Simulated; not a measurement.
## Point defects in KNbO3

Start from a 20-atom supercell of KNbO3 (space group P4mm, No. 99; a = 3.969 Å, c = 4.067 Å) at its relaxed geometry.

One neutral defect a cell, atoms relaxed at fixed cell.

Level of theory: PBEsol, PAW, 420 eV (scalar-relativistic without spin-orbit coupling).

```tsv
variant	gap of the supercell	largest displacement of a host atom from its site in the perfect cell	pressure	total moment of the cell
perfect supercell	1.57 eV	–	0.0 GPa	–
K on a Nb site (antisite)	___	1.02 Å	11.9 GPa	4.0 μB
S on a O site, symmetric start	1.22 eV	0.29 Å	10.2 GPa	0.0 μB
K interstitial (started 1.76 Å from the nearest host atom)	zero	1.12 Å	8.6 GPa	0.0 μB
O on a K site (antisite)	1.03 eV	___	0.0 GPa	3.0 μB
```

Q: Some entries are withheld; estimate them.

A: 
- K on a Nb site (antisite), gap of the supercell: 0.21 eV
- O on a K site (antisite), largest displacement of a host atom from its site in the perfect cell: 0.13 Å

Other magnetic orders, which the real material may have, were not ruled out. The cell is small, so the values are those of an ordered compound at a high defect concentration; dilute-limit values will differ. A case with no gap was solved on a k-mesh chosen for an insulator, which is coarse for it. Defects with a symmetric start kept the site's symmetry and may sit on a saddle; the others started slightly shaken. Starting moments died away, wholly or in part, for S on a O site and K interstitial (started 1.76 Å from the nearest host atom); another magnetic solution may exist. No Hubbard U is applied, and correlation can decide whether such a compound is a metal. This is not the structure that KNbO3 has at room temperature and ambient pressure.
